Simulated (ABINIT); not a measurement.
ABINIT 10.0.3, DFT, PBE, plane waves, JTH v2.0 PBE PAW: wurtzite ZnO (Zn4O4), 8 atoms. Basis and mesh were picked for this test and aren't claimed converged.

cell: 6.50, 3.25, 5.21 Å; 90, 90, 120°
task: scf
ecut: 22 Ha
pawecutdg: 44 Ha
nband: 40
k mesh (ngkpt): 6×6×6
shiftk: 0×0×0
nstep: 100
tolvrs: 1e-09
occopt: 7
tsmear: 0.002 Ha
diemac: 12
prtwf: 0
prtden: 0
paral_kgb: 1
ranks over bands (npband): 1
ranks over FFT planes (npfft): 1
bands a rank in one block (bandpp): 40
wfoptalg: 114
nline: 4 (default)
iscf: 17 (default)
npulayit: 7 (default)
diemix: 0.7 (default)
dielng: 1.07748 (default)
kptopt: 1 (default)
k-points after symmetry: 64
bands: 40
symmetry operations: 8

Hardware: Intel Xeon 6 (Granite Rapids), 96 cores on 1 socket, 2 hardware threads a core, 3 L3 cache groups, 3 NUMA nodes.

Wall times, medians of two to five repeats, each run alone on the node (launch to exit). Processes are pinned to neighbouring cores unless said otherwise. The times hold for this build (conda-forge: MPICH, OpenBLAS, FFTW3, no OpenMP, no ScaLAPACK). Scratch files lie in a memory file system.

First run (32 ranks, np_spkpt = 32):

```
-<BEGIN_TIMER mpi_nprocs = 32, omp_nthreads = 1, mpi_rank = 0>
- cpu_time =           15.2, wall_time =           15.2
-
- routine                                    cpu     %          wall   %        number of calls
-                                                                                (-1=no count)
- vtorho(MPI)                               3.562   0.7         3.564   0.7             11
- fourwf%(pot)                              2.716   0.6         2.717   0.6            130
- nonlop(apply)                             2.288   0.5         2.290   0.5            130
- xc:pot/=fourdp                            0.960   0.2         0.961   0.2             12
- pspini                                    0.531   0.1         0.531   0.1              1
- mkrho/=                                   0.370   0.1         0.370   0.1             22
- fourdp                                    0.288   0.1         0.288   0.1            193
- pawdenpot                                 0.237   0.0         0.238   0.0             11
- ewald                                     0.175   0.0         0.175   0.0              1
- vtowfk(contrib)                           0.142   0.0         0.142   0.0             22
- stress                                    0.119   0.0         0.119   0.0              1
- pawmkrho                                  0.110   0.0         0.110   0.0             11
- ewald2 (+vdw_dftd)                        0.110   0.0         0.110   0.0              1
- pawinit                                   0.091   0.0         0.091   0.0              2
- getghc(/=fourXX,nonlop,fock_XX)           0.073   0.0         0.073   0.0             -1
- get_dtsets_pspheads                       0.036   0.0         0.036   0.0              1
- abinit(outvars)                           0.020   0.0         0.020   0.0              1
- symrhg(no FFT)                            0.017   0.0         0.017   0.0             11
- forces                                    0.017   0.0         0.017   0.0              1
- pawdij/symdij                             0.017   0.0         0.017   0.0             11
- abinit(after driver)                      0.015   0.0         0.015   0.0              1
- nhatgrid                                  0.009   0.0         0.009   0.0              2
- prep_bandfft_tabs                         0.007   0.0         0.007   0.0              4
- abinit(init,iofn1,herald)                 0.006   0.0         0.006   0.0              1
- newkpt(excl. rwwf   )                     0.004   0.0         0.004   0.0             -1
- vtorho:pawmkrhoij                         0.004   0.0         0.004   0.0             11
- setsym                                    0.004   0.0         0.004   0.0              1
- abinit(chkinp,chkvars)                    0.004   0.0         0.004   0.0              1
- pawmkrho:symrhoij                         0.003   0.0         0.003   0.0             11
- mkffnl                                    0.003   0.0         0.003   0.0              4
- vtowfk(ssdiag)                            0.001   0.0         0.001   0.0             -1
- scfcv-scprqt                              0.001   0.0         0.001   0.0             11
- kpgsph                                    0.001   0.0         0.001   0.0             66
- others (127)                              0.000   0.0         0.000   0.0             -1
-<END_TIMER>
[partitions, summed over ranks]
 Partitioning of scfcv_core
- scfcv_core                              464.184  95.5       464.218  95.5             32
- scfcv_core(setvtr)                       10.005   2.1        10.007   2.1            352
- scfcv_core(loop, PAW)                     2.628   0.5         2.628   0.5            352
- scfcv_core(vtorho(f))                   394.343  81.1       394.370  81.1            352
- scfcv_core(mix den - newrho)              4.073   0.8         4.074   0.8            320
- scfcv_core(rhotov)                       40.652   8.4        40.655   8.4            320
- scfcv_core(just after scf)                0.538   0.1         0.538   0.1             32
- scfcv_core(afterscfloop)                 10.975   2.3        10.976   2.3             32
- scfcv_core(outscfcv)                      0.720   0.1         0.720   0.1             32
- subtotal                                464.184  95.5       464.218  95.5
 Partitioning of vtorho
- vtorho                                  394.340  81.1       394.367  81.1            352
- vtorho(bef. spin loop)                    0.285   0.1         0.286   0.1            352
- vtorho(bef. kpt  loop)                    1.746   0.4         1.746   0.4            352
- vtorho(bef. vtowfk)                       0.155   0.0         0.155   0.0            704
- vtowfk                                  366.591  75.4       366.614  75.4            704
- vtorho(MPI)                               8.028   1.7         8.031   1.7            352
- vtorho(newocc)                            0.221   0.0         0.221   0.0            352
- vtorho(mkrho 1)                          12.900   2.7        12.901   2.7            352
- vtorho(mkrho 2)                           4.331   0.9         4.332   0.9            352
- subtotal                                394.340  81.1       394.367  81.1
 Partitioning of vtowfk
- vtowfk                                  366.591  75.4       366.614  75.4            704
- vtowfk(2)                               358.780  73.8       358.803  73.8            -32
- prep_nonlop%vtowfk                        7.003   1.4         7.003   1.4            704
- vtowfk(3)                                 0.805   0.2         0.805   0.2            -32
- subtotal                                366.591  75.4       366.614  75.4
 Partitioning of getghc
- getghc                                  212.997  43.8       213.014  43.8           4160
- fourwf%getghc                           113.264  23.3       113.273  23.3           4160
- nonlop%getghc                            97.575  20.1        97.584  20.1           4160
- getghc(/=fourXX,nonlop,fock_XX)           2.158   0.4         2.157   0.4            -32
- subtotal                                212.997  43.8       213.014  43.8
```

Second run:

```
-<BEGIN_TIMER mpi_nprocs = 8, omp_nthreads = 1, mpi_rank = 0>
- cpu_time =          136.8, wall_time =           38.8
-
- routine                                    cpu     %          wall   %        number of calls
-                                                                                (-1=no count)
- fourwf%(pot)                             52.992   4.7        13.360   4.3            520
- nonlop(apply)                            45.111   4.0        11.381   3.7            520
- vtorho(MPI)                               5.294   0.5         2.328   0.8             11
- vtowfk(contrib)                           2.823   0.2         0.709   0.2             88
- mkrho/=                                   1.319   0.1         1.320   0.4             22
- xc:pot/=fourdp                            0.913   0.1         0.913   0.3             12
- getghc(/=fourXX,nonlop,fock_XX)           0.837   0.1         0.207   0.1             -1
- pspini                                    0.528   0.0         0.528   0.2              1
- fourdp                                    0.225   0.0         0.225   0.1            193
- ewald                                     0.174   0.0         0.174   0.1              1
- stress                                    0.117   0.0         0.117   0.0              1
- ewald2 (+vdw_dftd)                        0.109   0.0         0.109   0.0              1
- pawinit                                   0.091   0.0         0.091   0.0              2
- pawmkrho                                  0.076   0.0         0.076   0.0             11
- pawdenpot                                 0.050   0.0         0.050   0.0             11
- get_dtsets_pspheads                       0.036   0.0         0.036   0.0              1
- mkffnl                                    0.024   0.0         0.009   0.0             16
- prep_bandfft_tabs                         0.021   0.0         0.021   0.0             16
- vtowfk(ssdiag)                            0.020   0.0         0.005   0.0             -1
- abinit(outvars)                           0.019   0.0         0.019   0.0              1
- pawdij/symdij                             0.015   0.0         0.016   0.0             11
- symrhg(no FFT)                            0.015   0.0         0.015   0.0             11
- newkpt(excl. rwwf   )                     0.015   0.0         0.015   0.0             -1
- abinit(after driver)                      0.015   0.0         0.015   0.0              1
- forces                                    0.013   0.0         0.013   0.0              1
- vtorho:pawmkrhoij                         0.012   0.0         0.012   0.0             11
- nhatgrid                                  0.009   0.0         0.009   0.0              2
- abinit(init,iofn1,herald)                 0.005   0.0         0.005   0.0              1
- setsym                                    0.004   0.0         0.004   0.0              1
- abinit(chkinp,chkvars)                    0.004   0.0         0.004   0.0              1
- pawmkrho:symrhoij                         0.003   0.0         0.003   0.0             11
- others (129)                              0.002   0.0         0.002   0.0             -1
-<END_TIMER>
[partitions, summed over ranks]
 Partitioning of scfcv_core
- scfcv_core                             1125.751  99.5       304.596  98.2              8
- scfcv_core(setvtr)                        2.367   0.2         2.367   0.8             88
- scfcv_core(loop, PAW)                     0.520   0.0         0.520   0.2             88
- scfcv_core(vtorho(f))                  1107.643  97.9       286.488  92.4             88
- scfcv_core(mix den - newrho)              0.513   0.0         0.513   0.2             80
- scfcv_core(rhotov)                        7.983   0.7         7.983   2.6             80
- scfcv_core(just after scf)                0.105   0.0         0.105   0.0              8
- scfcv_core(afterscfloop)                  6.385   0.6         6.385   2.1              8
- scfcv_core(outscfcv)                      0.180   0.0         0.180   0.1              8
- subtotal                               1125.751  99.5       304.596  98.2
 Partitioning of vtorho
- vtorho                                 1107.643  97.9       286.487  92.4             88
- vtorho(bef. kpt  loop)                    0.240   0.0         0.240   0.1             88
- vtorho(bef. vtowfk)                       0.456   0.0         0.121   0.0            704
- vtowfk                                 1067.159  94.3       270.137  87.1            704
- vtorho(MPI)                              13.089   1.2         4.276   1.4             88
- vtorho(mkrho 1)                          25.596   2.3        10.779   3.5             88
- vtorho(mkrho 2)                           0.802   0.1         0.803   0.3             88
- subtotal                               1107.643  97.9       286.487  92.4
 Partitioning of vtowfk
- vtowfk                                 1067.159  94.3       270.137  87.1            704
- vtowfk(2)                              1043.166  92.2       264.127  85.2             -8
- prep_nonlop%vtowfk                       22.929   2.0         5.737   1.8            704
- vtowfk(3)                                 1.058   0.1         0.271   0.1             -8
- subtotal                               1067.159  94.3       270.137  87.1
 Partitioning of getghc
- getghc                                  827.030  73.1       209.936  67.7           4160
- fourwf%getghc                           443.053  39.2       112.482  36.3           4160
- nonlop%getghc                           377.684  33.4        95.901  30.9           4160
- getghc(/=fourXX,nonlop,fock_XX)           6.293   0.6         1.553   0.5             -8
- subtotal                                827.030  73.1       209.936  67.7
```

Q: Both blocks come from the same system on the same machine. Read off the logs which change was made from the first run to the second. (Threads here are BLAS threads, as this build has no OpenMP.)
A. 16 ranks × 2 threads, np_spkpt = 16
B. 4 ranks × 8 threads, np_spkpt = 4
C. 8 ranks × 4 threads, np_spkpt = 8

A: C, 8 ranks × 4 threads, np_spkpt = 8. The timer's header gives the number of ranks (mpi_nprocs), which falls from 32 to 8. The largest move is in solving the bands at each k-point (vtowfk): 11 s to 34 s. What the program resolved moves too: np_spkpt from 32 to 8. The other changes gave 72 s (4 ranks × 8 threads, np_spkpt = 4), 24 s (16 ranks × 2 threads, np_spkpt = 16), against 39 s here and 16 s at first.
